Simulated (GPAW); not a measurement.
**Several settings converged on the (111) slab of Li2O (cut from a parent of space group no. 225; 6 atoms in the cell)**

```
Li2O
1.0
    3.25050     0.00000     0.00000
    1.62525     2.81501     0.00000
    0.00000     0.00000    17.98101
Li O
4 2
Direct
  0.33333   0.33333   0.38930
  0.00000   0.00000   0.46310
  0.66667   0.66667   0.53690
  0.33333   0.33333   0.61070
  0.66667   0.66667   0.42620
  0.00000   0.00000   0.57380
```

Base method: LDA (Perdew-Wang 92), GPAW PAW datasets LDA (gpaw-data 1.0.1) (plane waves; GPAW).

Base settings: mode = pw; ecut = 950 eV; xc = LDA; kpts = 4 4 1; mesh shift (steps) = 0 0 0; occupations.name = fermi-dirac; occupations.width = 0.02 eV; nbands = -10; convergence.density = 1e-05 e/electron; symmetry.symmorphic = false.

The count of work is k-points × plane waves × bands × iterations; it is no time. Core times come from one kind of shared machine, to one figure; runs under 30 s give none. The base run's own rows (vacuum 14.0 Å, kpts 4 4 1, ecut 950 eV) have nbands = -10 and convergence.bands unset, the other rows nbands = -4 and convergence.bands = -2. So the base rows' work and times come out too high beside their neighbours'.

**The vacuum**

Moved along: nbands, convergence.bands.

The mesh stays at the base's, so the ladder's end is converged at best in this setting alone.

Only quantities that move along the ladder and can be compared are tabulated.

```tsv
vacuum between outermost atoms (Å)	free energy less the last step's (meV/atom)	largest difference of a force vector from the last step's (eV/Å)	count of work / last
3.0	7.11	0.091	0.17
4.0	3.38	0.024	0.21
5.0	1.90	0.017	0.22
6.0	0.86	0.010	0.27
7.0	0.33	0.005	0.30
8.0	0.11	0.002	0.30
10.0	0.00	0.001	0.40
12.0	-0.01	0.000	0.51
14.0	0.00	0.000	0.88
17.0	0.00	0.000	0.53
20.0	0.00	0.000	0.73
25.0	0.01	0.000	0.98
30.0	0.00	0.000	1.0
```

Smallest vacuum between outermost atoms (Å) that holds the forces within 0.02 eV/Å of the last step, with all finer ones: 5.0, at 0.22 of the last step's count of work; the step before is off by 0.024 eV/Å.

Smallest vacuum between outermost atoms (Å) that holds the free energy within 0.5 meV/atom of the last step, with all finer ones: 7.0, at 0.30 of the last step's count of work; the step before is off by 0.86 meV/atom.

**The k-point mesh**

Moved along: nbands, convergence.bands.

Only quantities that move along the ladder and can be compared are tabulated.

| kpts | free energy less the last step's (meV/atom) | largest difference of a force vector from the last step's (eV/Å) | count of work / last | core time / last (rough) |
|---|---|---|---|---|
| 2 2 1 | 73.12 | 0.105 | 0.046 | – |
| 3 3 1 | 4.62 | 0.019 | 0.058 | – |
| 4 4 1 | 0.57 | 0.003 | 0.13 | 0.2 |
| 5 5 1 | 0.07 | 0.001 | 0.092 | 0.1 |
| 6 6 1 | 0.01 | 0.001 | 0.14 | 0.2 |
| 7 7 1 | 0.00 | 0.001 | 0.16 | 0.1 |
| 9 9 1 | 0.00 | 0.001 | 0.23 | 0.3 |
| 10 10 1 | 0.00 | 0.001 | 0.27 | 0.2 |
| 12 12 1 | 0.00 | 0.002 | 0.37 | 0.4 |
| 14 14 1 | 0.00 | 0.000 | 0.43 | 0.4 |
| 16 16 1 | 0.00 | 0.000 | 0.71 | 0.7 |
| 19 19 1 | 0.00 | 0.000 | 0.83 | 0.7 |
| 22 22 1 | 0.00 | 0.000 | 1.0 | 1 |

Coarsest kpts that holds the free energy within 2 meV/atom of the last step, with all finer ones: 4 4 1, at 0.13 of the last step's count of work and about 0.2 of the last step's time; the step before is off by 4.6 meV/atom.

Coarsest kpts that holds the forces within 0.005 eV/Å of the last step, with all finer ones: 4 4 1, at 0.13 of the last step's count of work and about 0.2 of the last step's time; the step before is off by 0.019 eV/Å.

**The plane-wave cutoff**

Moved along: nbands, convergence.bands.

The mesh stays at the base's, so the ladder's end is converged at best in this setting alone.

Only quantities that move along the ladder and can be compared are tabulated.

| ecut | free energy less the last step's (meV/atom) | largest difference of a force vector from the last step's (eV/Å) | count of work / last | core time / last (rough) |
|---|---|---|---|---|
| 475 eV | 217.95 | 0.031 | 0.12 | – |
| 570 eV | 49.06 | 0.002 | 0.12 | – |
| 665 eV | 9.34 | 0.002 | 0.14 | – |
| 810 eV | 0.94 | 0.000 | 0.19 | – |
| 950 eV | 0.59 | 0.000 | 0.50 | 0.4 |
| 1140 eV | 0.31 | 0.000 | 0.45 | 0.4 |
| 1425 eV | 0.05 | 0.000 | 0.59 | 0.5 |
| 1900 eV | 0.00 | 0.000 | 1.0 | 1 |

Coarsest ecut that holds the free energy within 0.5 meV/atom of the last step, with all finer ones: 1140 eV, at about 0.4 of the last step's time; the step before is off by 0.59 meV/atom.

Coarsest ecut that holds the forces within 0.01 eV/Å of the last step, with all finer ones: 570 eV, at 0.12 of the last step's count of work; the step before is off by 0.031 eV/Å.

On the base run: the starting cell has typed, rounded lattice constants, without a prior relaxation at this level. The slab is cut from that crystal, and its faces are unrelaxed. Its lattice was rescaled by up to half a per cent. Spin polarisation is off.

Left out of this page: 1 run of the series outside the window shown, repeating another row's setting, or not comparable.
